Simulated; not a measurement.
# Converging the plane-wave cutoff: Bi₂Te₃ (R3m, 5 atoms in the cell)

```
CELL_PARAMETERS angstrom
     10.29289    -2.20095     0.00000
     10.29289     2.20095     0.00000
      9.82226     0.00000     3.78299
ATOMIC_POSITIONS crystal
  Bi 0.40163 0.40163 0.40163
  Bi 0.60000 0.60000 0.60000
  Te 0.00000 0.00000 0.00000
  Te 0.21000 0.21000 0.21000
  Te 0.79000 0.79000 0.79000
```

Method: PBE (plane waves, PAW).

Base settings: basis.ecutwfc = 420 eV; kpoints.mp_grid.grid = 3 3 3; hamiltonian.xc = pbe; hamiltonian.pseudopotentials = {kind: paw} (the program's default PAW files); scf.occupations.method = fermi_dirac; scf.occupations.width = 0.01 eV.

The second cell is the first with its lattice scaled by 0.98.

The mesh stays at the base's, so the ladder's end is converged at best in this setting alone.

The first pressure column holds the program's estimate of the finite-basis (Pulay) stress, which hides part of the cutoff error; the other is without it.

Only quantities that move along the ladder and can be compared are tabulated.

The count of work is k-points × plane waves × bands × iterations; it is no time. 

The starting cell has typed, rounded lattice constants, without a prior relaxation at this level. Its lattice was rescaled by up to half a per cent. One atom was moved a little off its site on purpose.

Steps (basis.ecutwfc): 145 eV; 170 eV; 190 eV; 210 eV; 230 eV; 250 eV; 295 eV; 335 eV; 380 eV; 420 eV; 460 eV; 505 eV; 565 eV; 630 eV; 735 eV; 840 eV; 1010 eV.

Question: What is the coarsest basis.ecutwfc that holds the free energy within 1 meV/atom of the last step, with all finer ones?

Answer: 460 eV, at 0.35 of the last step's count of work; the step before is off by 1.3 meV/atom.

Question: What is the coarsest basis.ecutwfc that holds the pressure without the Pulay estimate within 0.1 GPa of the last step, with all finer ones?

Answer: 380 eV, at 0.26 of the last step's count of work; the step before is off by 0.54 GPa.

Question: What is the coarsest basis.ecutwfc that holds the forces within 0.02 eV/Å of the last step, with all finer ones?

Answer: 295 eV, at 0.18 of the last step's count of work; the step before is off by 0.072 eV/Å.

| basis.ecutwfc | free energy less the last step's (meV/atom) | energy of the compressed cell less the first (meV/atom) | pressure (GPa) | pressure without the Pulay estimate (GPa) | largest difference of a force vector from the last step's (eV/Å) | count of work / last |
|---|---|---|---|---|---|---|
| 145 eV | 70715.60 | -721.49 | -8.47 | -1201.18 | 2.197 | 0.078 |
| 170 eV | 27676.45 | -562.69 | -1.03 | -573.24 | 0.921 | 0.089 |
| 190 eV | 12062.60 | -133.14 | -1.67 | -288.26 | 0.739 | 0.10 |
| 210 eV | 5311.77 | -4.38 | 1.32 | -144.27 | 0.269 | 0.12 |
| 230 eV | 2251.32 | 73.95 | 1.99 | -69.11 | 0.116 | 0.13 |
| 250 eV | 934.30 | 33.79 | 1.70 | -32.01 | 0.072 | 0.14 |
| 295 eV | 94.53 | 44.44 | 1.67 | -3.14 | 0.006 | 0.18 |
| 335 eV | 8.96 | 43.14 | 1.65 | 1.11 | 0.001 | 0.22 |
| 380 eV | 2.02 | 43.01 | 1.65 | 1.63 | 0.001 | 0.26 |
| 420 eV | 1.27 | 43.00 | 1.65 | 1.62 | 0.000 | 0.31 |
| 460 eV | 0.55 | 42.96 | 1.65 | 1.63 | 0.000 | 0.35 |
| 505 eV | 0.23 | 42.97 | 1.65 | 1.64 | 0.000 | 0.40 |
| 565 eV | 0.16 | 42.96 | 1.65 | 1.64 | 0.000 | 0.42 |
| 630 eV | 0.10 | 42.96 | 1.64 | 1.64 | 0.000 | 0.55 |
| 735 eV | 0.08 | 42.96 | 1.64 | 1.64 | 0.000 | 0.71 |
| 840 eV | 0.04 | 42.95 | 1.64 | 1.64 | 0.000 | 0.87 |
| 1010 eV | 0.00 | 42.95 | 1.64 | 1.64 | 0.000 | 1.0 |

The energy difference between the two cells stays within 1 meV/atom of the last step's from 335 eV on, the total only from 460 eV on: much of the error is common to both cells and cancels.

At the lowest cutoff the pressure without the Pulay estimate lies 1200 GPa under the last step's, the usual sign of Pulay stress in an incomplete plane-wave basis.

Keys are those of the program.
